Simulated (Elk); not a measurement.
**Short convergence ladders for Ho (P-3m1, 2 atoms in the cell)**

```xyz
2
Lattice="1.7954 -3.1097 0.0000 1.7954 3.1097 0.0000 0.0000 0.0000 5.6369" Properties=species:S:1:pos:R:3 pbc="T T T"
Ho     1.7954     1.0366     1.4592
Ho     1.7954    -1.0366     4.2276
```
Moments meant for the start (each program seeds them in its own way; μB, in the order of the atoms Ho Ho): 4.0 4.0.

Base method: PBE, all-electron FP-LAPW, Elk's shipped species files, APW+lo basis with extra local orbitals (Elk 10.2.4).

Base settings: xctype = 20; spinpol = true; rgkmax = 8; stype = 3; swidth = 0.00367493 Ha; ngridk = 4 4 2; reducebf = 0.8; tforce = true; gmaxvr = 18 1/bohr; lmaxapw = 10.

**The setting gmaxvr**

The mesh stays at the base's, so the ladder's end is converged at best in this setting alone.

Only quantities that move along the ladder and can be compared are tabulated.

| gmaxvr | free energy less the last step's (meV/atom) |
|---|---|
| 8 1/bohr | -1.75 |
| 12 1/bohr | 4.07 |
| 16 1/bohr | 3.46 |
| 18 1/bohr | 4.00 |
| 24 1/bohr | 0.00 |

Coarsest gmaxvr that holds the free energy within 2 meV/atom: not settled: the last two steps still differ by 4.0 meV/atom, over half the tolerance, so the ladder does not show it.

**The setting lmaxapw**

Moved along: lmaxo.

The mesh stays at the base's, so the ladder's end is converged at best in this setting alone.

Only quantities that move along the ladder and can be compared are tabulated.

| lmaxapw | free energy less the last step's (meV/atom) | net moment (μB/atom) |
|---|---|---|
| 6 | 184.65 | 3.585 |
| 9 | 1.31 | 3.611 |
| 10 | -0.84 | 3.611 |
| 14 | 0.00 | 3.611 |

Coarsest lmaxapw that holds the free energy within 2 meV/atom of the last step, with all finer ones: 9; the step before is off by 180 meV/atom.

Coarsest lmaxapw that holds the net moment within 0.01 μB/atom of the last step, with all finer ones: 9; the step before is off by 0.026 μB/atom.

**The basis cutoff**

The second cell is the first with its lattice scaled by 0.98.

The mesh stays at the base's, so the ladder's end is converged at best in this setting alone.

Only quantities that move along the ladder and can be compared are tabulated.

```tsv
rgkmax	free energy less the last step's (meV/atom)	energy of the compressed cell less the first (meV/atom)	net moment (μB/atom)
4.73	3327.06	92.19	3.839
5.37	1824.33	99.70	3.703
5.93	1042.88	42.33	3.692
8	0.00	40.53	3.611
```

Coarsest rgkmax that holds the net moment within 0.05 μB/atom: not settled: the last two steps still differ by 0.081 μB/atom, over half the tolerance, so the ladder does not show it.

Coarsest rgkmax that holds the energy of the compressed cell less the first within 2 meV/atom: not settled: the last two steps still differ by 1.8 meV/atom, over half the tolerance, so the ladder does not show it.

Coarsest rgkmax that holds the free energy within 5 meV/atom: not settled: the last two steps still differ by 1000 meV/atom, over half the tolerance, so the ladder does not show it.

On the base run: the starting cell has typed, rounded lattice constants, without a prior relaxation at this level. Its lattice was rescaled by up to half a per cent. One atom was moved a little off its site on purpose. The magnetic order is the one reached from the typed start; others were not searched systematically. With U or open f shells several self-consistent states can exist. The f electrons are in the valence without U or exact exchange, which can misplace them near the Fermi level. Spin-orbit terms, which matter for f shells, are left out. Values depend on the basis (sphere radii, cutoffs, local orbitals), which need not be converged. Without a gap this mesh is coarse (it stands for a supercell whose shortest vector is 11 Å).
